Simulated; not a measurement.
(ZnS)2/(ZnSe)4 wurtzite (10-10) superlattice on ZnS (ZnS and ZnSe held in this type, which need not be the stable form), space group Pmc2_1.

```xyz
24
Lattice="3.8452 0.0000 0.0000 0.0000 6.3057 0.0000 0.0000 0.0000 21.2906" Properties=species:S:1:pos:R:3 pbc="T T T"
Zn     0.0000     0.0557     0.0694
S      0.0000     2.4007    -0.0300
Zn     1.9226     3.1962     1.0826
S      1.9226     5.5543     1.1642
Zn     1.9226     0.0434     3.3868
S      1.9226     2.4015     3.3052
Zn     0.0000     3.2085     4.4000
S      0.0000     5.5535     4.4994
Zn     0.0000    -0.0608     6.7519
Se     0.0000     2.3727     6.7200
Zn     1.9226     3.1125     8.0129
Se     1.9226     5.5331     8.0765
Zn     1.9226    -0.0417    10.4388
Se     1.9226     2.3765    10.3626
Zn     0.0000     3.1128    11.6604
Se     0.0000     5.5307    11.7434
Zn     0.0000    -0.0401    14.0996
Se     0.0000     2.3778    14.0167
Zn     1.9226     3.1111    15.3213
Se     1.9226     5.5294    15.3975
Zn     1.9226    -0.0404    17.7472
Se     1.9226     2.3802    17.6836
Zn     0.0000     3.0920    19.0082
Se     0.0000     5.5255    19.0401
```

All values below come from PBE (plane waves to 420 eV, PAW). No spin–orbit coupling; PBE gaps are too small against experiment. Its k-point mesh 6×4×1, Fermi–Dirac width 0.01 eV.

Q: List the levels next to the gap at Γ of this cell's own (folded) zone, from the top of the valence band (the table ends after a fixed count of bands, which can cut a degenerate set).

A: 
| band | E − E_v (eV) |
|---|---|
| v4 | -0.346 |
| v3 | -0.165 |
| v2 | -0.155 |
| v1 | 0.000 |
| c1 | 1.315 |
| c2 | 1.907 |
| c3 | 2.647 |
| c4 | 2.683 |
